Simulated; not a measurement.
Results of r²SCAN0 (plane waves, PAW) for BaFI (P4/nmm, No. 129).

Run with plane-wave cutoff 520 eV, 6×6×4 k mesh (along the axes of the cell as run), Fermi–Dirac smearing 0.01 eV, scalar-relativistic PAW data made under PBE.

Cell (measured lattice):

```xyz
6
Lattice="4.6540 0.0000 0.0000 0.0000 4.6540 0.0000 0.0000 0.0000 7.9620" Properties=species:S:1:pos:R:3 pbc="T T T"
Ba     2.3270     0.0000     1.3567
Ba     0.0000     2.3270     6.6053
I      2.3270     0.0000     5.1928
I      0.0000     2.3270     2.7692
F      0.0000     0.0000     0.0000
F      2.3270     2.3270     0.0000
```

Estimate the band gap that the calculation returns.


- band gap: 5.95 eV (on the SCF k mesh)

Note: cell and atoms aren't relaxed at this level (largest force component 0.10 eV/Å).

Spin–orbit coupling is not included.

Computed values are for the static lattice.

Computing time: around 19 core-minutes (rough).
